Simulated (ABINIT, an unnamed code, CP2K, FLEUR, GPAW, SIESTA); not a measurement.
**GaN (P6_3mc, 4 atoms in the cell) computed with different codes at matched settings**

Self-consistent single point.

```yaml
crystal:
  lattice:
    - [3.12037, 0.00000, 0.00000]
    - [-1.56018, 2.70232, 0.00000]
    - [0.00000, 0.00000, 5.08072]
  atoms:
    - { symbol: Ga, position: [0.66667, 0.33333, 0.49908] }
    - { symbol: Ga, position: [0.33333, 0.66667, 0.99908] }
    - { symbol: N, position: [0.66667, 0.33333, 0.87592] }
    - { symbol: N, position: [0.33333, 0.66667, 0.37592] }
```

Shared settings, as the unnamed code writes them: kpoints.mp_grid.grid = 10 10 5; scf.occupations.method = fixed. Potentials and cutoffs stand in the table.

```tsv
code	model	pressure (GPa)	largest force (eV/Å)	gap on the mesh (eV)	cutoff
GPAW	LDA (Perdew-Wang 92), GPAW PAW datasets LDA (gpaw-data 1.0.1)	–	0.026	2.516	900 eV
CP2K	LDA (Pade form), GPW, DZVP-MOLOPT-SR-GTH basis, GTH-PADE potentials (GTH_POTENTIALS)	10.26	0.039	2.304	grid 600 Ry
ABINIT	LDA (PW92), PAW (JTH v2.0 LDA PAW)	6.79	0.022	2.343	26 Ha
unnamed code	LDA (PW92), default PAW files made with PBE	6.12	0.021	2.347	default
SIESTA	LDA PW92, numerical atomic orbitals DZP, PseudoDojo LDA standard norm-conserving potentials (rewritten from UPF to PSML)	9.46	0.034	2.470	grid 400 Ry
FLEUR	LDA (Perdew-Zunger), all-electron FLAPW (FLEUR), scalar-relativistic valence	–	–	2.297	Kmax 4.8 1/bohr
```

A dash marks a value that a program does not give, or that is left out as unsure.

Gaps are read on the mesh.

The spread over the programs that give each value: pressure within 4.14 GPa; largest force within 0.018 eV/Å; gap on the mesh within 0.219 eV.

CP2K and SIESTA use small atom-centred bases, whose incompleteness enters pressures, forces and empty levels differently from a plane-wave cutoff. FLEUR treats all electrons, but the usual bases taken here (sphere radii, linearisation, local orbitals, empty states) were not tested for convergence, so the values are no reference for the others. The unnamed code's pressure is given at a fixed set of plane waves, as the other plane-wave codes print theirs; with its correction for the finite basis it is 6.80 GPa (the shift of 0.68 GPa shows how far the cutoff is from converged). The pressure of GPAW is left out: its cutoff lies under the one at which its stress was checked. In the pressure, CP2K (by 3.81) and SIESTA (by 3.01) lie more than 1 GPa from the median of the plane-wave programs. In the gap, GPAW (by 0.169) and SIESTA (by 0.123) lie more than 0.12 eV from the median of the plane-wave programs.

The starting cell comes from a database of computed structures (which also holds hypothetical and non-ambient phases and stackings), without a prior relaxation at this level. Its lattice was rescaled by a random factor within 2.5 % of one.

Keys are those of the unnamed code.
